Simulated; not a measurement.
We consider antifluorite K2Te, described by LC-ωPBE (plane waves, PAW).

Numerical settings: plane-wave cutoff 460 eV, 6×6×6 k mesh, Fermi–Dirac smearing 0.01 eV, scalar-relativistic PAW data made under PBE.

Pressure at four volumes; x = ln(V/45.206 Å³). One pressure is withheld.

```json
[
 {"V (Å³/atom)": "42.945", "x": "-0.0513", "P (GPa)": "0.836"},
 {"V (Å³/atom)": "45.206", "x": "0.0000", "P (GPa)": "-0.008"},
 {"V (Å³/atom)": "46.336", "x": "0.0247", "P (GPa)": "-0.351"},
 {"V (Å³/atom)": "47.466", "x": "0.0488", "P (GPa)": "?"}
]
```

Task: Pass a parabola P(x) through the three rows shown, estimate the bulk modulus and its pressure derivative near zero pressure, and predict the withheld pressure.

Result: Slopes between the rows: (-0.008 − (0.836))/(0.0000 − (-0.0513)) = -16.45 and (-0.351 − (-0.008))/(0.0247 − (0.0000)) = -13.89 GPa. Their difference over the span 0.0760 is c = 2.56/0.0760 = 33.7 GPa, so P(x) = 0.836 + (-16.45)(x − (-0.0513)) + 33.7 (x − (-0.0513))(x − (0.0000)). At the middle row B = −dP/dx = −[-16.45 + 33.7 × 0.0513] = 14.7 GPa, and B′ = dB/dP = 2c/B = 4.6. At x = 0.0488 the parabola gives -0.646 GPa; the run gives -0.651 GPa. The Birch–Murnaghan fit to the energies at all volumes has B0 = 14.7 GPa and B′ = 4.4.

Note: each row is a single point. In the antifluorite structure symmetry fixes the atomic positions, so only the volume changes.

Spin–orbit coupling is not included.
